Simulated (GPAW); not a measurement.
## Worked example: self-consistent single point of RhCl3 (C2/m, 8 atoms in the cell) in GPAW

Method: LDA (Perdew-Wang 92), GPAW PAW datasets LDA (gpaw-data 1.0.1) (plane waves; GPAW).

Input:

```python
from ase import Atoms
from ase.units import GPa
from gpaw import GPAW

atoms = Atoms(['Rh', 'Rh', 'Cl', 'Cl', 'Cl', 'Cl', 'Cl', 'Cl'],
              cell=[[3.000275, -5.196550, 0.000000],
                    [3.000275, 5.196550, 0.000000],
                    [-1.959873, 0.000000, 5.883126]],
              positions=[[3.000275, 3.464644, 0.000000],
                         [3.000275, -3.464644, 0.000000],
                         [4.054087, -1.826172, 1.312937],
                         [-0.013410, 1.826172, 4.570189],
                         [-0.013410, -1.826172, 4.570189],
                         [4.054087, 1.826172, 1.312937],
                         [3.149074, 0.000000, 4.566365],
                         [0.891603, -0.000000, 1.316761]],
              pbc=True)

calc = GPAW(mode={'name': 'pw', 'ecut': 600},
            xc='LDA',
            kpts={'size': (4, 4, 3), 'gamma': True},
            occupations={'name': 'fixed-uniform'},
            nbands=-6,
            convergence={'density': 1e-05, 'energy': 1e-05, 'bands': -4},
            symmetry={'symmorphic': False, 'tolerance': 0.0005},
            maxiter=100,
            txt='-')

atoms.calc = calc

energy = atoms.get_potential_energy()
print('Energy (eV):', round(energy, 6))
forces = atoms.get_forces()
print('Forces (eV/Ang):')
print(forces.round(5))
stress = atoms.get_stress()
print('Stress (GPa, Voigt):', (stress / GPa).round(4))
```

Output, abridged:

```
Input parameters:
  convergence: {bands: -4,
                density: 1e-05,
                energy: 1e-05}
  kpts: {gamma: True,
         size: (4, 4, 3)}
  maxiter: 100
  mode: {ecut: 600,
         name: pw}
  nbands: -6
  occupations: {name: fixed-uniform}
  symmetry: {symmorphic: False,
             tolerance: 0.0005}

species:
  Rh:
    name: Rhodium
    Z: 45.0
    valence: 15
    core: 30
    charge: 0.0
    file: Rh.LDA.gz

    # Using partial waves for Rh as LCAO basis

  Cl:
    name: Chlorine
    Z: 17.0
    valence: 7
    core: 10
    charge: 0.0
    file: Cl.LDA.gz

    # Using partial waves for Cl as LCAO basis

Reference energy: -335133.038267  # eV

Spin-paired calculation

Convergence criteria:
 Maximum [total energy] change in last 3 cyles: 1e-05 eV / valence electron
 Maximum integral of absolute [dens]ity change: 1e-05 electrons / valence electron
 Maximum integral of absolute [eigenst]ate change: 4e-08 eV^2 / valence electron
 Maximum number of scf [iter]ations: 100

Symmetries present (total): 4
Symmetries with fractional translations: 0
48 k-points: 4 x 4 x 3 Monkhorst-Pack grid + [1/8,1/8,0.000000]
17 k-points in the irreducible part of the Brillouin zone
       k-points in crystal coordinates                weights
   0:     0.00000000    0.00000000    0.00000000          1/48
   1:     0.00000000    0.00000000    0.33333333          2/48
   2:     0.25000000   -0.25000000    0.00000000          2/48
   [... 7 lines left out ...]
          ...
  16:     0.50000000    0.50000000    0.33333333          2/48

Wave functions: Plane wave expansion
  Cutoff energy: 600.000 eV
  Number of coefficients (min, max): 6100, 6138
  Pulay-stress correction: 0.000000 eV/Ang^3 (de/decut=0.000000)

Occupation numbers: # Uniform distribution of occupation numbers

Eigensolver

Densities:
  Coarse grid: 35*35*36 grid
  Fine grid: 70*70*72 grid
  Total Charge: 0.000000

Density mixing:
  Method: separate
  Backend: pulay
  Linear mixing parameter: 0.05
  old densities: 5
  Damping of long wavelength oscillations: 50

Hamiltonian:
  XC and Coulomb potentials evaluated on a 70*70*72 grid
  External potential:
    NoExternalPotential

Number of atoms: 8
Number of atomic orbitals: 48
Number of bands in calculation: 42
Number of valence electrons: 72
Bands to converge: 38

Density initialized from atomic densities
  42 bands from LCAO basis set

Atomic positions and initial magnetic moments

Positions:
   0 Rh     3.000275    3.464644    0.000000    ( 0.0000,  0.0000,  0.0000)
   1 Rh     3.000275   -3.464644    0.000000    ( 0.0000,  0.0000,  0.0000)
   2 Cl     4.054087   -1.826172    1.312937    ( 0.0000,  0.0000,  0.0000)
   3 Cl    -0.013410    1.826172    4.570189    ( 0.0000,  0.0000,  0.0000)
   4 Cl    -0.013410   -1.826172    4.570189    ( 0.0000,  0.0000,  0.0000)
   5 Cl     4.054087    1.826172    1.312937    ( 0.0000,  0.0000,  0.0000)
   6 Cl     3.149074    0.000000    4.566365    ( 0.0000,  0.0000,  0.0000)
   7 Cl     0.891603   -0.000000    1.316761    ( 0.0000,  0.0000,  0.0000)

Unit cell:
           periodic     x           y           z      points  spacing
  1. axis:    yes    3.000275   -5.196550    0.000000    35     0.1427
  2. axis:    yes    3.000275    5.196550    0.000000    35     0.1427
  3. axis:    yes   -1.959873    0.000000    5.883126    36     0.1634

  Lengths:   6.000482   6.000482   6.200990
  Angles:   99.092618  99.092618 119.999248

Effective grid spacing dv^(1/3) = 0.1608

     iter     time        total  log10-change:
                         energy   eigst   dens
iter:   1 --:--:--   -38.039285   +0.24
iter:   2 --:--:--   -37.689389   -0.62  -1.38
iter:   3 --:--:--   -36.606912   -1.21  -1.40
iter:   4 --:--:--   -36.452611   -1.77  -1.49
iter:   5 --:--:--   -36.239718   -1.61  -1.55
iter:   6 --:--:--   -36.205482   -2.27  -2.00
   [... 5 lines left out ...]
iter:  12 --:--:--   -36.156213   -4.16  -2.53
iter:  13 --:--:--   -36.155571   -5.12  -2.45
iter:  14 --:--:--   -36.153683   -4.47  -2.46
iter:  15 --:--:--   -36.148207   -3.56  -2.51
iter:  16 --:--:--   -36.148187   -3.78  -2.84
iter:  17 --:--:--   -36.147684c  -4.60  -2.94
iter:  18 --:--:--   -36.147694c  -5.17  -3.00
iter:  19 --:--:--   -36.147852c  -5.05  -3.02
iter:  20 --:--:--   -36.147578c  -4.52  -3.07
iter:  21 --:--:--   -36.147382c  -4.93  -3.17
iter:  22 --:--:--   -36.147328c  -5.93  -3.33
iter:  23 --:--:--   -36.147309c  -5.75  -3.42
iter:  24 --:--:--   -36.147305c  -5.84  -3.62
iter:  25 --:--:--   -36.147260c  -5.33  -3.67
iter:  26 --:--:--   -36.147252c  -6.18  -3.86
iter:  27 --:--:--   -36.147257c  -6.10  -4.03
iter:  28 --:--:--   -36.147249c  -6.62  -4.05
iter:  29 --:--:--   -36.147249c  -7.47c -4.43
iter:  30 --:--:--   -36.147249c  -7.83c -4.58
iter:  31 --:--:--   -36.147249c  -7.45c -4.65
iter:  32 --:--:--   -36.147249c  -8.66c -4.68
iter:  33 --:--:--   -36.147248c  -8.49c -4.76
iter:  34 --:--:--   -36.147248c  -8.00c -4.83
iter:  35 --:--:--   -36.147248c  -8.75c -4.90
iter:  36 --:--:--   -36.147248c  -8.82c -5.02c

Converged after 36 iterations.

Dipole moment: (-0.000000, -0.000000, 0.000000) |e|*Ang

Energy contributions relative to reference atoms: (reference = -335133.038267)

Kinetic:         +3.245880
Potential:       -8.581750
External:        +0.000000
XC:             -30.593900
Entropy (-ST):   +0.000000
Local:           -0.217479
SIC:             +0.000000
--------------------------
Free energy:    -36.147248
Extrapolated:   -36.147248

Showing only first 2 kpts
 Kpt  Band  Eigenvalues  Occupancy
  0    34      2.27724    2.00000
  0    35      2.33077    2.00000
  0    36      4.07503    0.00000
  0    37      4.21297    0.00000

  1    34      2.28609    2.00000
  1    35      2.31356    2.00000
  1    36      4.11203    0.00000
  1    37      4.17798    0.00000

Fermi level: 3.28198

Gap: 1.384 eV
Transition (v -> c):
  (s=0, k=15, n=35, [0.50, 0.50, 0.00]) -> (s=0, k=12, n=36, [0.50, 0.25, -0.33])
Direct/indirect transitions are different
Direct gap: 1.476 eV
Transition at: (s=0, k=15, n=35, [0.50, 0.50, 0.00])
Energy (eV): -36.147248

Forces in eV/Ang:
  0 Rh    0.00000   -0.00390    0.00000
  1 Rh    0.00000    0.00390    0.00000
  2 Cl    0.12098   -0.21802   -0.43215
  3 Cl   -0.12098    0.21802    0.43215
  4 Cl   -0.12098   -0.21802    0.43215
  5 Cl    0.12098    0.21802   -0.43215
  6 Cl    0.25527    0.00000    0.44858
  7 Cl   -0.25527    0.00000   -0.44858

Stress tensor:
     0.026642    -0.000000    -0.000144
    -0.000000     0.026833    -0.000000
    -0.000144    -0.000000     0.026003
Stress (GPa, Voigt): [ 4.2685  4.2991  4.1662 -0.     -0.0231 -0.    ]
```

The run converged in 36 iterations. GPAW prints stress with tension positive.

The starting cell comes from a database of computed structures (which also holds hypothetical and non-ambient phases and stackings), without a prior relaxation at this level. With a pressure of about -4 GPa the cell is away from its equilibrium volume at this level.

Cost on one core of a shared machine: roughly 3 min.
